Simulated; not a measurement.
# NiCl (P6₃mc, No. 186; start mp-1186339)

Computed with PBEsol (plane waves, PAW).

Settings: plane-wave cutoff 520 eV, 18×18×10 k mesh (along the axes of the cell as run), Fermi–Dirac smearing 0.05 eV, spin-polarised start, scalar-relativistic PAW data made under PBE.

Cell (relaxed with PBEsol):

```cif
data_Cl2Ni2
_chemical_formula_sum 'Ni2 Cl2'
_space_group_name_H-M_alt 'P 1'
_space_group_IT_number 1
_cell_length_a 3.49927
_cell_length_b 3.49927
_cell_length_c 6.28299
_cell_angle_alpha 90.000
_cell_angle_beta 90.000
_cell_angle_gamma 120.000
loop_
_space_group_symop_operation_xyz
  'x, y, z'
loop_
_atom_site_label
_atom_site_type_symbol
_atom_site_fract_x
_atom_site_fract_y
_atom_site_fract_z
_atom_site_occupancy
Ni1 Ni 0.33333 0.66667 0.36155 1
Ni2 Ni 0.66667 0.33333 0.86155 1
Cl1 Cl 0.33333 0.66667 0.01346 1
Cl2 Cl 0.66667 0.33333 0.51346 1
```

```
Quantity                                          Result
-----------------------------------------------  -------
magnetic moment (largest site, within a sphere)  0.80 μB
```

Note: the run is ferromagnetic (both Ni moments parallel) and metallic. This magnetic order was assumed, not searched for or taken from measurement; functionals without U or exact exchange can leave correlated insulators metallic, so the missing gap need not be real.

Moments are spin moments.

Computed values are for the static lattice.

A start named mp-… is a Materials Project structure, which can be a computed phase never made.
